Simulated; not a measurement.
The parent structure is AlAs in the zinc blende structure (space group F-43m, No. 216; a = 5.6780 Å).

It is then changed as follows: cell and atoms relaxed at a pressure of 3 GPa.

Levels (PAW): r2SCAN (500 eV, without spin-orbit coupling); HSE06 (420 eV, spin-orbit coupling left out).

The geometry is relaxed with r2SCAN.

| Property | Result |
|---|---|
| r2SCAN band gap | 1.76 eV |

Problem. What does HSE06 give at this geometry for the band gap?

Solution. The band gap goes up by 0.27 eV to 2.03 eV.

Single points use the geometry relaxed with r2SCAN. Their cutoffs differ, which shifts pressures a little. The hybrid gap comes from the SCF mesh plus the semilocal run's edge points and a few special points and is an upper bound. Load acts through the strain it causes; cell and atoms are relaxed under it. Stability against distortions was not tested. Tetrahedral semiconductors of this kind turn to denser phases somewhere between about 1 and 50 GPa; those were not computed, so compressed cells here can lie past the real transition.
